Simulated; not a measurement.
**Several settings converged on PbO (P4/nmm, 4 atoms in the cell)**

```
PbO
1.0
    3.99194     0.00000     0.00000
    0.00000     3.99194     0.00000
    0.00000     0.00000     5.03506
Pb O
2 2
Direct
  0.50000   0.00000   0.76500
  0.00000   0.50000   0.23500
  0.50000   0.50000   0.00000
  0.00000   0.00000   0.00000
```

Base method: PBE (plane waves, PAW).

Base settings: basis.ecutwfc = 420 eV; kpoints.mp_grid.grid = 6 6 5; hamiltonian.xc = pbe; hamiltonian.pseudopotentials = {kind: paw} (the program's default PAW files); scf.occupations.method = fermi_dirac; scf.occupations.width = 0.02 eV.

The count of work is k-points × plane waves × bands × iterations; it is no time. 

**Zone-centre phonons against the mesh**

In this ladder: scf.occupations.method = fixed; scf.occupations.width = default; phonons.method = dfpt; phonons.dielectric = true; phonons.rigid_motions = translations.

Frequencies are those of the unrelaxed cell, without the LO-TO term of polar crystals.

Only quantities that move along the ladder and can be compared are tabulated.

```tsv
kpoints.mp_grid.grid	lowest optical frequency (cm⁻¹)
2 2 2	79.6
4 4 3	83.5
5 5 4	83.7
8 8 6	83.7
10 10 8	83.7
```

Coarsest kpoints.mp_grid.grid that holds the lowest optical frequency within 1 cm⁻¹ of the last step, with all finer ones: 4 4 3; the step before is off by 4.1 cm⁻¹.

**The size of the supercell around a displaced atom**

On PbO (P4/nmm, 8 atoms in the cell), and larger cells.

Steps: 2 x 1 x 1 supercell, one O atom moved by 0.02 angstrom along z; 2 x 2 x 1 supercell, one O atom moved by 0.02 angstrom along z; and so on, with the mesh thinned in proportion.

Only quantities that move along the ladder and can be compared are tabulated.

```csv
atoms,largest change of a force by the displacement (eV/Å),count of work / last
8,0.1420,0.19
16,0.1175,0.38
32,0.1200,1.0
```

Smallest size that holds the largest change of a force by the displacement within 0.005 eV/Å of the last step, with all finer ones: 16, at 0.38 of the last step's count of work; the step before is off by 0.022 eV/Å.

On the base run: the starting cell has typed, rounded lattice constants, without a prior relaxation at this level. Its lattice was rescaled by up to half a per cent. In the base run, with a pressure of about 4 GPa the cell is away from its equilibrium volume at this level.

Left out of this page: 1 run of the series stopped by limits of time or memory.

Keys are those of the program.
